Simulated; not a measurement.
Base system: CdGa2Se4 (space group I-4, No. 82; a = 5.868 Å, c = 10.979 Å). Axes: x, y, z lie along a, b, c of the conventional cell.

Level of theory: PBE (PAW; 420 eV plane waves; no spin-orbit coupling).

Base values:

The valence-band top at Γ is 0.00, 0.00, -0.08 eV and the band gap is 1.34 eV. The gap character comes out as direct at Γ.

Now apply this change: the cell is stretched by 1.50 % along x with no lateral relaxation, atoms relaxed at fixed cell.

What happens to the valence-band top at Γ?

The valence-band top at Γ (three highest levels, from the VBM) goes from 0.00, 0.00, -0.08 eV to 0.00, -0.06, -0.08 eV.

What does the calculation give for the band gap after the change?

The band gap decreases by 0.05 eV to 1.29 eV.

What happens to the gap character?

The gap character is still direct at Γ.

The cells carry an imposed strain or load. Stability against distortions was not tested. k-point labels follow each cell's own Brillouin zone.
